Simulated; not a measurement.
A structure of fluorite-type CoSi2 (1 1 1) on wurtzite GaN (0 0 1) (film strained to the substrate, started from cuts of the bulks and a machine-learned relaxation) off equilibrium:

```
CELL_PARAMETERS angstrom
      6.43695     0.00000     0.00404
      3.21848     5.57457    -0.02097
      0.15009     2.44985    25.68057
ATOMIC_POSITIONS crystal
  Ga 0.36180 0.27341 0.06142
  Ga 0.87251 0.27872 0.06218
  Ga 0.36842 0.75635 0.06220
  Ga 0.84564 0.78348 0.06225
  Ga 0.21611 0.06368 0.16381
  Ga 0.71326 0.06796 0.16377
  Ga 0.21198 0.56532 0.16381
  Ga 0.71391 0.56535 0.16403
  N  0.37566 0.24287 0.13811
  N  0.87873 0.24268 0.13848
  N  0.37625 0.73965 0.13846
  N  0.87286 0.74548 0.13854
  N  0.20832 0.09874 0.03828
  N  0.69105 0.13323 0.03836
  N  0.17392 0.61594 0.03837
  N  0.69116 0.61643 0.03699
  Ga 0.39709 0.19267 0.26528
  Ga 0.89741 0.19237 0.26524
  Ga 0.39688 0.69267 0.26537
  Ga 0.89693 0.69295 0.26528
  Ga 0.24687 0.98597 0.36641
  Ga 0.74804 0.98537 0.36640
  Ga 0.24700 0.48570 0.36640
  Ga 0.74767 0.48523 0.36646
  N  0.40980 0.16235 0.34167
  N  0.90975 0.16254 0.34148
  N  0.40943 0.66257 0.34172
  N  0.90957 0.66244 0.34155
  N  0.22651 0.03594 0.23982
  N  0.72572 0.03680 0.23982
  N  0.22566 0.53631 0.23986
  N  0.72587 0.53628 0.24001
  Ga 0.43408 0.10903 0.46697
  Ga 0.92974 0.11109 0.46868
  Ga 0.43146 0.61042 0.46696
  Ga 0.92891 0.61078 0.46821
  Ga 0.28234 0.90452 0.56694
  Ga 0.81274 0.87354 0.58392
  Ga 0.27879 0.39458 0.56666
  Ga 0.76129 0.40637 0.58409
  N  0.45250 0.07203 0.54363
  N  0.94226 0.07706 0.54650
  N  0.44332 0.57793 0.54361
  N  0.93842 0.57608 0.54542
  N  0.25880 0.95524 0.44282
  N  0.76199 0.95374 0.44253
  N  0.25905 0.45413 0.44273
  N  0.75994 0.45361 0.44267
  Co 0.64758 0.41405 0.68467
  Co 0.30662 0.07668 0.69441
  Co 0.96885 0.75813 0.68458
  Co 0.66143 0.02381 0.81160
  Co 0.33385 0.69190 0.81201
  Co 0.97547 0.38228 0.81114
  Co 0.67629 0.65040 0.94948
  Co 0.33849 0.32645 0.92836
  Co 0.00532 0.99355 0.92762
  Si 0.62758 0.76735 0.66075
  Si 0.30247 0.41981 0.66225
  Si 0.97912 0.09287 0.66012
  Si 0.64474 0.07136 0.71982
  Si 0.31432 0.72928 0.72067
  Si 0.97752 0.40778 0.71958
  Si 0.65260 0.37764 0.77835
  Si 0.31649 0.04772 0.78155
  Si 0.98687 0.71464 0.77835
  Si 0.66024 0.68796 0.85000
  Si 0.32745 0.35592 0.84152
  Si 0.99453 0.02316 0.84122
  Si 0.66879 0.98996 0.90219
  Si 0.34599 0.67131 0.90228
  Si 0.98908 0.34804 0.90179
  Si 0.67805 0.26317 0.96733
  Si 0.29839 0.02577 0.96745
  Si 0.06083 0.64234 0.96742
```

The numbers are results of PBE (plane waves to 420 eV, PAW), not measurements. Spin–orbit coupling is left out; the runs are not spin-polarised. Its k-point mesh 5×5×1, Fermi–Dirac width 0.05 eV.

Question: What forces act on the atoms (eV/Å, in the order given), and what is the pressure?

Answer: 
| atom | Fx | Fy | Fz |
|---|---|---|---|
| Ga1 | -0.004 | -0.023 | 0.223 |
| Ga2 | 0.172 | -0.355 | 0.276 |
| Ga3 | -0.404 | 0.043 | 0.288 |
| Ga4 | 0.241 | 0.302 | 0.265 |
| Ga5 | 0.005 | 0.009 | -0.217 |
| Ga6 | -0.028 | 0.004 | -0.199 |
| Ga7 | -0.006 | -0.018 | -0.207 |
| Ga8 | -0.007 | 0.007 | -0.125 |
| N9 | 0.003 | 0.012 | 0.188 |
| N10 | 0.102 | 0.044 | 0.121 |
| N11 | -0.038 | -0.102 | 0.124 |
| N12 | -0.081 | 0.078 | 0.104 |
| N13 | 0.265 | -0.401 | -1.038 |
| N14 | 0.218 | 0.404 | -1.048 |
| N15 | -0.472 | -0.015 | -1.053 |
| N16 | 0.004 | 0.008 | -0.802 |
| Ga17 | 0.001 | -0.009 | -0.085 |
| Ga18 | 0.003 | 0.010 | -0.092 |
| Ga19 | 0.006 | -0.033 | -0.102 |
| Ga20 | -0.018 | -0.015 | -0.099 |
| Ga21 | -0.035 | 0.007 | 0.073 |
| Ga22 | 0.032 | -0.013 | 0.058 |
| Ga23 | -0.026 | -0.001 | 0.068 |
| Ga24 | 0.005 | -0.035 | 0.058 |
| N25 | 0.001 | -0.008 | -0.079 |
| N26 | -0.003 | -0.003 | -0.099 |
| N27 | 0.006 | -0.006 | -0.076 |
| N28 | -0.012 | 0.004 | -0.083 |
| N29 | -0.002 | -0.017 | 0.180 |
| N30 | 0.025 | 0.016 | 0.169 |
| N31 | -0.025 | 0.016 | 0.175 |
| N32 | 0.001 | 0.004 | 0.163 |
| Ga33 | 0.129 | -0.078 | 0.406 |
| Ga34 | -0.148 | 0.080 | 0.316 |
| Ga35 | 0.152 | -0.049 | 0.317 |
| Ga36 | -0.189 | 0.053 | 0.545 |
| Ga37 | 0.369 | 0.013 | -0.251 |
| Ga38 | -0.144 | 0.159 | -1.879 |
| Ga39 | 0.173 | 0.139 | 0.231 |
| Ga40 | 0.271 | 0.177 | -1.953 |
| N41 | 0.286 | -0.073 | 0.620 |
| N42 | -0.314 | 0.135 | 0.825 |
| N43 | 0.006 | 0.029 | 0.591 |
| N44 | -0.300 | -0.129 | 0.806 |
| N45 | -0.034 | -0.008 | 0.055 |
| N46 | 0.014 | -0.021 | -0.018 |
| N47 | -0.015 | 0.031 | 0.074 |
| N48 | 0.025 | -0.044 | -0.038 |
| Co49 | -0.007 | -0.057 | -0.302 |
| Co50 | -0.109 | -0.131 | -0.689 |
| Co51 | 0.039 | 0.121 | -0.242 |
| Co52 | -0.192 | 0.224 | -0.179 |
| Co53 | 0.074 | 0.426 | -0.302 |
| Co54 | 0.224 | -0.250 | -0.099 |
| Co55 | -0.020 | 0.079 | 1.079 |
| Co56 | 0.019 | -0.078 | -0.380 |
| Co57 | 0.032 | -0.036 | -0.055 |
| Si58 | -0.489 | 0.057 | 0.680 |
| Si59 | -0.041 | -0.008 | -0.155 |
| Si60 | 0.175 | -0.351 | 0.927 |
| Si61 | 0.148 | 0.075 | 0.260 |
| Si62 | -0.123 | -0.208 | 0.002 |
| Si63 | 0.036 | 0.173 | 0.318 |
| Si64 | -0.073 | -0.290 | -0.191 |
| Si65 | -0.205 | 0.242 | 0.119 |
| Si66 | 0.206 | 0.000 | -0.194 |
| Si67 | 0.016 | 0.040 | -0.280 |
| Si68 | -0.141 | -0.300 | -0.143 |
| Si69 | 0.220 | -0.027 | -0.280 |
| Si70 | 0.041 | 0.219 | 0.389 |
| Si71 | -0.199 | -0.088 | 0.450 |
| Si72 | 0.166 | -0.154 | 0.405 |
| Si73 | -0.373 | -0.458 | 0.360 |
| Si74 | -0.211 | 0.558 | 0.370 |
| Si75 | 0.576 | -0.103 | 0.357 |

Pressure: 0.99 GPa.
